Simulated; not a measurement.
(6,6) WS2 nanotube

Levels: PBE (plane waves to 420 eV, PAW); PBE with spin-orbit coupling run with an electronic-structure code; r2SCAN (plane waves to 500 eV, PAW). Unmarked values and the geometry are of the first. Mesh 1×1×10. No spin polarisation, so a magnetic state wasn't tested. Periodic along z alone, with about 10 Å of vacuum beside it. An idealised model, rolled from the flat sheet. Symmetry and one short period hold its shape; lower forms weren't sought. Values not marked SOC lack spin–orbit coupling. Buckling under compression is shut out by symmetry and the short period.

| Quantity | Result |
|---|---|
| period along the axis (36 atoms) | 3.219 Å |
| mean diameter | 11.57 Å |
| radii of the innermost and outermost atoms | 4.28 and 7.25 Å |
| energy over the flat sheet | +446 meV/atom |
| PBE gap | 0.40 eV, indirect, from k = 0.135 × 2π/c to k = 0.323 × 2π/c |
| electron mass along the axis (PBE) | 0.39 mₑ |
| hole mass along the axis (PBE) | 0.71 mₑ |
| valence and conduction edges under the vacuum level (PBE) | 5.14 and 4.74 eV |
| PBE+SOC gap at this geometry | 0.37 eV |
| r2SCAN gap at this geometry | 0.45 eV |
| axial stiffness dF/dε | 368 nN |

```
CELL_PARAMETERS angstrom
     24.50000     0.00000     0.00000
      0.00000    24.50000     0.00000
      0.00000     0.00000     3.21943
ATOMIC_POSITIONS crystal
  W  0.73404 0.54119 0.50000
  S  0.66499 0.55713 0.00000
  S  0.77736 0.60354 0.00000
  S  0.61432 0.63197 0.50000
  W  0.68209 0.65269 0.00000
  S  0.68843 0.72835 0.50000
  W  0.58135 0.72328 0.50000
  S  0.53302 0.67145 0.00000
  S  0.54901 0.79197 0.00000
  S  0.44287 0.66499 0.50000
  W  0.45881 0.73404 0.00000
  S  0.39646 0.77736 0.50000
  W  0.34731 0.68209 0.50000
  S  0.36803 0.61432 0.00000
  S  0.27165 0.68843 0.00000
  S  0.32855 0.53302 0.50000
  W  0.27672 0.58135 0.00000
  S  0.20803 0.54901 0.50000
  W  0.26596 0.45881 0.50000
  S  0.33501 0.44287 0.00000
  S  0.22264 0.39646 0.00000
  S  0.38568 0.36803 0.50000
  W  0.31791 0.34731 0.00000
  S  0.31157 0.27165 0.50000
  W  0.41865 0.27672 0.50000
  S  0.46698 0.32855 0.00000
  S  0.45099 0.20803 0.00000
  S  0.55713 0.33501 0.50000
  W  0.54119 0.26596 0.00000
  S  0.60354 0.22264 0.50000
  W  0.65269 0.31791 0.50000
  S  0.63197 0.38568 0.00000
  S  0.72835 0.31157 0.00000
  S  0.67145 0.46698 0.50000
  W  0.72328 0.41865 0.00000
  S  0.79197 0.45099 0.50000
```
